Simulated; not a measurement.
**Energy from pressure between two volumes: GaN (R3m, 2 atoms in the cell)**

```xyz
2
Lattice="0.0000 2.2487 2.2487 2.2487 0.0000 2.2487 2.2487 2.2487 0.0000" Properties=species:S:1:pos:R:3 pbc="T T T"
Ga     0.0289     0.0289     0.0289
N      1.1243     1.1243     1.1243
```

Computed with PBE (plane waves, PAW).

Settings: basis.ecutwfc = 1010 eV; kpoints.mp_grid.grid = 9 9 9; hamiltonian.xc = pbe; hamiltonian.pseudopotentials = {kind: paw} (the program's default PAW files); scf.occupations.method = fermi_dirac; scf.occupations.width = 0.02 eV. This cutoff ends a ladder whose last two steps agree within 1 meV/atom.

The second cell is the first with its lattice scaled by 0.98, at the same fractional positions.

The starting cell has typed, rounded lattice constants, without a prior relaxation at this level. Its lattice was rescaled by up to half a per cent. One atom was moved a little off its site on purpose. The program's pressure includes its estimate of the finite-basis (Pulay) stress.

| cell | volume (Å³/atom) | pressure (GPa) | F less the first cell's (meV/atom) |
|---|---|---|---|
| first | 11.3709 | 6.53 | 0.00 |
| second | 10.7022 | 20.32 | ? |

### Question
Estimate the energy of the second cell from the pressures, and the bulk modulus between the two volumes.

### Answer
With P = −dF/dV, the trapezoid gives ΔF ≈ −(P₁ + P₂)/2 · ΔV = −(13.425 GPa) · (-0.6687 Å³) = 56.03 meV/atom (1 eV/Å³ = 160.22 GPa). The modulus at fixed fractional positions is B = −ΔP/Δln V = 228 GPa, a mean over the interval; zero pressure lies outside it, so this is not the modulus at equilibrium. P(V) is curved, so the trapezoid lies high by about |ΔV|³·B·(1 + B′)/(12·V̄²) = 1.45 meV/atom for an assumed B′ = 4, which leaves 54.58 meV/atom. The runs gave 54.55 meV/atom, a miss of 0.03 meV/atom. Cases were kept where this miss is small, so the page shows the method and is no test of it.

Left out of this page: 15 runs of the series outside the window shown, repeating another row's setting, or not comparable.

Keys are those of the program.
